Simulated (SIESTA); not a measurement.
A self-consistent single point of CaBr2 (Pnnm, 6 atoms in the cell) with SIESTA.

Level of theory: SIESTA 5.4.2 with LDA PW92, numerical atomic orbitals TZP, PseudoDojo LDA standard norm-conserving potentials (rewritten from UPF to PSML).

```yaml
crystal:
  lattice:
    - [6.65497, 0.00000, 0.00000]
    - [0.00000, 6.90553, 0.00000]
    - [0.00000, 0.00000, 4.36577]
  atoms:
    - { symbol: Ca, position: [0.00000, 0.00000, 0.00000] }
    - { symbol: Ca, position: [0.50000, 0.50000, 0.50000] }
    - { symbol: Br, position: [0.27545, 0.32747, 0.00000] }
    - { symbol: Br, position: [0.72455, 0.67253, 0.00000] }
    - { symbol: Br, position: [0.77545, 0.17253, 0.50000] }
    - { symbol: Br, position: [0.22455, 0.82747, 0.50000] }
```

Reference input (self-consistent single point, DFT, GGA PBEsol, numerical atomic orbitals TZP, PseudoDojo PBEsol standard norm-conserving potentials (rewritten from UPF to PSML)): XC.functional = GGA; XC.authors = PBEsol; potentials = PseudoDojo PBEsol standard; PAO.BasisSize = TZP; PAO.EnergyShift = 0.005 Ry; MeshCutoff = 300 Ry; kgrid.MonkhorstPack = 2 2 3; OccupationFunction = FD; ElectronicTemperature = 10 K; MaxSCFIterations = 150; SCF.Mixer.Method = Pulay; SCF.Mixer.Weight = 0.25. This run's input differs from it in these lines:

```diff
@@ -1,2 +1,2 @@
-# files in the folder: Ca.psml Br.psml (PseudoDojo PBEsol standard)
+# files in the folder: Ca.psml Br.psml (PseudoDojo LDA standard)
 SystemName  CaBr2
@@ -26,4 +26,4 @@
 
-XC.functional                GGA
-XC.authors                   PBEsol
+XC.functional                LDA
+XC.authors                   PW92
 PAO.BasisSize                TZP
```

Output (repeated stretches shortened):

```
        iscf     Eharris(eV)        E_KS(eV)     FreeEng(eV)     dDmax    Ef(eV) dHmax(eV)
   scf:    1    -3828.039426    -3829.970247    -3829.970247  1.583420 -3.429580  3.204782
   scf:    2    -3830.402772    -3830.199404    -3830.199404  0.046940 -3.996137  2.096005
   scf:    3    -3830.390121    -3830.315976    -3830.315976  0.056053 -4.861594  0.463382
   scf:    4    -3830.323759    -3830.320453    -3830.320453  0.020081 -5.162882  0.014028
   scf:    5    -3830.320506    -3830.320490    -3830.320490  0.002097 -5.156933  0.003896
   scf:    6    -3830.320503    -3830.320498    -3830.320498  0.000878 -5.159397  0.002639
   scf:    7    -3830.320501    -3830.320500    -3830.320500  0.000396 -5.158537  0.000445
   scf:    8    -3830.320500    -3830.320500    -3830.320500  0.000029 -5.158791  0.000319
SCF Convergence by DM+H criterion
max |DM_out - DM_in|         :     0.0000286078
max |H_out - H_in|      (eV) :     0.0003189410
SCF cycle converged after 8 iterations

Using DM_out to compute the final energy and forces

siesta: E_KS(eV) =            -3830.3205

siesta: E_KS - E_eggbox =     -3830.3205

siesta: Atomic forces (eV/Ang):
     1   -0.000000    0.000000   -0.000000
     2   -0.000000   -0.000000   -0.000000
     3   -0.060038    0.068617    0.000000
     4    0.060038   -0.068617    0.000000
     5   -0.060038   -0.068617    0.000000
     6    0.060038    0.068617    0.000000
   Tot    0.000000    0.000000   -0.000000
   Max    0.068617
   Res    0.042980    sqrt( Sum f_i^2 / 3N )
   Max    0.068617    constrained

   [... lines left out ...]
siesta: FreeEng =     -3830.320500
   [... lines left out ...]
siesta:     0.002490   -0.000000    0.000000
siesta:    -0.000000    0.001057   -0.000000
siesta:     0.000000   -0.000000   -0.005768

siesta: Cell volume =        200.633741 Ang**3

siesta: Pressure (static):
siesta:                Solid            Molecule  Units
siesta:           0.00000806          0.00000614  Ry/Bohr**3
siesta:           0.00074008          0.00056371  eV/Ang**3
siesta:           1.18573575          0.90315622  kBar
```

The run converged in 8 iterations. Against the reference run the pressure goes from 1.63 to 0.12 GPa, the largest force goes from 0.109 to 0.091 eV/Å and the gap on the mesh goes from 4.171 to 3.936 eV.

The starting cell comes from a database of computed structures (which also holds hypothetical and non-ambient phases and stackings), without a prior relaxation at this level. Values carry the incompleteness of an atom-centred basis. The basis of the alkali or alkaline-earth atoms may lack their empty d shell, which can raise the gap.
